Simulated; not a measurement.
Free (110) films of germanium with H on every dangling bond of both faces, at the bulk's PBE lattice constant in the plane, atoms relaxed. d runs from the lowest to the highest Ge atom; gaps are read on each run's k-mesh, without spin-orbit coupling.

Computed with PBE (plane waves to 420 eV, PAW).

```csv
atomic planes,d (Å),gap (eV)
4,6.0,0.83
6,10.1,?
8,14.1,0.42
10,18.2,0.30
12,22.3,0.20
```

**Question.** Fit E_g = E∞ + C/(d + 3 Å)^n to the rows given (least-squares lines for n from 0.5 to 2 in steps of 0.25; take the n whose largest miss is smallest) and predict the withheld gap.

**Answer.** The straightest line of E_g against (d + 3 Å)^(−n) comes with n = 0.5: E∞ = -0.71 eV, C = 4.63 eV·Å^0.5, largest miss on the rows given 0.01 eV; this n is an end of the range tried, so E∞ and C hang on that range, and the negative E∞ is a fit parameter, not the bulk's gap. At d = 10.1 Å it gives -0.71 + 4.63/3.6 = 0.57 eV; the run gave 0.54 eV, 0.03 eV from the prediction. A particle in a hard box would give n = 2; a finite barrier and bands that are not parabolic may lower it, but n also hangs on the chosen 3 Å and on meshes that may miss the band edges.

Left out: 16 planes, 20 planes, 24 planes (no gap on the mesh); 2 planes (under 3.5 Å); 1 run of this family that did not converge or found no flat vacuum level.
